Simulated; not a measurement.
Input:

A slab with vacuum along the third vector:

```
CELL_PARAMETERS angstrom
      4.69811     0.00000     0.00000
      0.00000     4.69811     0.00000
      0.00000     0.00000    27.00000
ATOMIC_POSITIONS crystal
  F  0.21788 0.78212 0.29822
  F  0.78212 0.21788 0.29822
  Mg 0.50000 0.50000 0.30835
  F  0.29807 0.29807 0.35926
  F  0.70193 0.70193 0.35926
  Mg 0.00000 0.00000 0.35110
  F  0.19730 0.80270 0.41263
  F  0.80270 0.19730 0.41263
  Mg 0.50000 0.50000 0.41699
  F  0.30310 0.30310 0.47260
  F  0.69690 0.69690 0.47260
  Mg 0.00000 0.00000 0.46926
  F  0.19690 0.80310 0.52740
  F  0.80310 0.19690 0.52740
  Mg 0.50000 0.50000 0.53074
  F  0.30270 0.30270 0.58737
  F  0.69730 0.69730 0.58737
  Mg 0.00000 0.00000 0.58301
  F  0.20193 0.79807 0.64074
  F  0.79807 0.20193 0.64074
  Mg 0.50000 0.50000 0.64890
  F  0.28212 0.28212 0.70178
  F  0.71788 0.71788 0.70178
  Mg 0.00000 0.00000 0.69165
```

Model: 24-atom slab, F16Mg8, 10.8 Å thick at the start, 3x3x1 mesh, Fermi-Dirac 0.025 eV, dipole correction, single point; on the structure that PBE left under its start's symmetry; no spin, no spin-orbit, no U.

Task: Predict the electron affinity (the ionisation potential less the bulk band gap) from the program with HSE06, at the PBE geometry.

Result: 0.35 eV

Task: Give the surface energy (mean of both faces) at the level HSE06, at the PBE geometry.

Result: 62 meV/Å^2

Task: What ionisation potential (bulk valence edge below the top vacuum level) does HSE06, at the PBE geometry give?

Result: 9.47 eV
